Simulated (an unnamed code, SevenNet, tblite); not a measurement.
**Ladder of methods for the lattice constant a of cubic perovskite PbTiO3 (cubic high-temperature phase)**

Reference value: 3.93 Å (measured, 0 K, cubic phase extrapolated to 0 K; as tabulated in Bilc et al. (2008), arXiv:0805.0753).

```csv
level (code),value (Å),difference (%)
GFN1-xTB (tblite),3.772,-4.02
SevenNet-0,3.972,+1.07
LDA (unnamed code),3.884,-1.17
PBE (unnamed code),3.967,+0.94
r²SCAN (unnamed code),3.935,+0.13
r²SCAN+SOC (unnamed code),3.935,+0.13
PBE0 (unnamed code),3.922,-0.20
```

Once the reference is moved by up to 0.33 % (a margin picked here for doubts on the reference and the settings, and for temperature and zero-point motion) and values within 0.10 % count as equal, the nearest can be r²SCAN (+0.13 %), r²SCAN+SOC (+0.13 %) or PBE0 (-0.20 %). Farthest off among them: GFN1-xTB (-4.02 %). Within 2 %: SevenNet-0, LDA, PBE, r²SCAN, r²SCAN+SOC, PBE0.

The reference isn't brought to a static lattice, while the calculations are for one, so the differences are not the levels' errors alone. A static lattice is as a rule a little smaller than the measured one.  Density-functional levels without +SOC have no spin–orbit coupling. GFN1-xTB: the method was fitted mainly to molecules. GFN1-xTB: the run uses a supercell at the zone centre in place of a k mesh. GFN1-xTB, SevenNet-0, LDA, PBE, r²SCAN, r²SCAN+SOC, PBE0: the relaxation could not lower the start's symmetry, so the cell can be a saddle point above a distorted one. Cutoffs and k meshes differ between the levels. The unnamed code's density-functional and Hartree–Fock values are scalar-relativistic unless marked +SOC, with PAW data made under PBE.

Machine-learned potentials (SevenNet-0) are trained on DFT data: a solid inside that data is no test of them.

Differences are worked out from the printed values.

The unnamed code is a quantum-chemistry and plane-wave program.
